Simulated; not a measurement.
A zone-centre phonon calculation of SrCuSeF (P4/nmm, 8 atoms in the cell) with the program.

Level of theory: LDA (PW92), default PAW files made with PBE (plane waves).

```xyz
8
Lattice="4.1143 0.0000 0.0000 0.0000 4.1143 0.0000 0.0000 0.0000 8.9457" Properties=species:S:1:pos:R:3 pbc="T T T"
Sr     0.0000     2.0571     5.9207
Sr     2.0571     0.0000     3.0250
Cu     2.0571     2.0571     0.0000
Cu     0.0000     0.0000     0.0000
Se     2.0571     0.0000     7.4354
Se     0.0000     2.0571     1.5103
F      0.0000     0.0000     4.4729
F      2.0571     2.0571     4.4729
```

Reference input (self-consistent single point, DFT, LDA (PW92), plane waves, default PAW files made with PBE): basis.ecutwfc = 420 eV; kpoints.mp_grid.grid = 6 6 3; hamiltonian.xc = lda; hamiltonian.pseudopotentials = {kind: paw} (the program's default PAW files); scf.occupations.method = fixed. This run's input differs from it in these lines:

Input:
```diff
@@ -15,3 +15,3 @@
 basis:
-  ecutwfc: 420.0 eV
+  ecutwfc: 250.0 eV
 kpoints:
@@ -23,6 +23,6 @@
   occupations: { method: fixed }
-output:
-  forces: true
-  eigenvalues: true
-  stress: true
+phonons:
+  method: dfpt
+  dielectric: true
+  rigid_motions: translations
```

The program printed (abridged):

```
SCF iter   1: F=—  HF=-32354.662141 eV  |F-HF|=—  |Δ(HF+E_count)|=         —  Δρ=5.93e-2  dr2=2.03e0  ethr=1.77e-3  ⟨swp⟩=4.7  Hψ=8217  notcnv=0  defer=355
all-band conjugate gradients solve this SCF's bands
preconditioner: auto → Resta (q_TF=auto, 2.563 Å⁻¹)
SCF iter   2: F=—  HF=-32353.755721 eV  |F-HF|=—  |Δ(HF+E_count)|=   9.06e-1  Δρ=5.19e-2  dr2=2.64e0  ethr=1.77e-3  ⟨swp⟩=2.0  Hψ=5138  notcnv=0  defer=303
   [... lines left out ...]
SCF iter   9: F=—  HF=-32353.310790 eV  |F-HF|=—  |Δ(HF+E_count)|=   1.01e-5  Δρ=1.13e-5  dr2=1.84e-7  ethr=1.84e-9  ⟨swp⟩=2.0  Hψ=3172  notcnv=0  defer=228
SCF iter  10: F=—  HF=-32353.310790 eV  |F-HF|=—  |Δ(HF+E_count)|=   4.37e-8  Δρ=1.04e-6  dr2=3.44e-9  ethr=1.77e-10  ⟨swp⟩=2.0  Hψ=3253  notcnv=0  defer=228
SCF iter  11: F=—  HF=-32353.310790 eV  |F-HF|=—  |Δ(HF+E_count)|=  6.69e-10  Δρ=6.88e-7  dr2=5.77e-10  ethr=3.31e-12  ⟨swp⟩=2.1  Hψ=3472  notcnv=0  defer=228
SCF iter  12: F=-32353.310790 eV  HF=-32353.310790 eV  |F-HF|=6.18e-11  |Δ(HF+E_count)|=  9.09e-11  Δρ=2.39e-7  dr2=6.10e-11  ethr=1.00e-12  ⟨swp⟩=14.2  Hψ=16034  notcnv=0
SCF 1 converged in 12 iterations: F = -32353.310790 eV  dr2 = 6.10e-11
DFPT response loops at Γ: preconditioner auto → Resta (q_TF=auto, 2.563 Å⁻¹)  ε∞=7.4 (no band partly filled) …
── the response to a field inside a basis, on 12×12×6 k-points: an SCF that follows is theirs, and a resumed run solves both again ──
Crystal: 8 atoms, lattice volume = 151.427 Å³
Bands: 53, of which v1, the nominal top of the filled ones, is band 52 counted from 1 (51 counted from 0)
k-points: 63 of 864
Initial density: handed on by an earlier stage of this run
Initial wavefunctions: pseudopotential atomic-orbital guess (no wavefunctions were taken with the density)
Eigensolver: Dense (63 Hₖ)
   [... lines left out ...]
WARN: field response: inside a basis, on 12×12×6 points, no mesh in reach settles it …
WARN: field response: ε∞ stands inside a basis, on 12×12×6 points …
Free energy (F): -32353.310790 eV
Fermi energy:    9.240968 eV
   [... lines left out ...]
         55.37      1             0.2547
         56.55      1             0.0162
         78.81      1             0.0000
   [... 14 lines left out ...]
  optical modes at Γ + LO–TO along q̂ = [0.0000, 0.0000, 1.0000]:
      ω (cm⁻¹)  modes    IR ((D/Å)²/amu)
         55.37      2             0.5094
         78.81      1             0.0000
         79.01      2             0.0000
   [... 11 lines left out ...]
```

The run's two self-consistent cycles took 22 iterations together, 12 of them in the first.

Summary of the result:
| Quantity | Result |
|---|---|
| Free energy E − TS (on the zero of these files) | -32353.3108 eV |
| Top of the valence band (on the code's own zero) | 9.24 eV |
| Gap on the k-point mesh | 1.09 eV |
| Zone-centre frequencies (cm⁻¹; negative means imaginary) | 0, 0, 0, 55, 55, 79, 79, 79, 83, 89, 89, 101, 101, 110, 129, 129, 136, 170, 197, 197, 197, 254, 263, 263 |
| ε∞ from the field response on 12×12×6 k-points, which may be far from converged in small-gap cells (xx, yy, zz) | 6.92, 6.92, 4.58 |
| Born charges from the same 12×12×6 k-points (mean of the diagonal, e) | Sr 2.84, Sr 2.84, Cu 0.97, Cu 0.97, Se -2.16, Se -2.16, F -1.66, F -1.66 |

The starting cell comes from a database of computed structures (which also holds hypothetical and non-ambient phases and stackings), without a prior relaxation at this level. Its lattice was rescaled by up to half a per cent. The cutoff of 250 eV is far too low for these files, where the default is 420 eV: there, on the same cell and k-point mesh, the free energy is -32364.89 eV and the gap 0.93 eV. The difference in free energy is not the cutoff's alone, since the phonon run also evaluated exchange and correlation on a denser grid (48×48×96 points). The frequencies, Born charges and ε∞ above are therefore not converged values for this material. The atoms are also not at rest in this cell: at 420 eV the forces reach 0.5 eV/Å, which affects the frequencies too. The frequencies listed for the zone centre hold no LO-TO term.

Cost on one core of a shared machine: roughly 8 min.
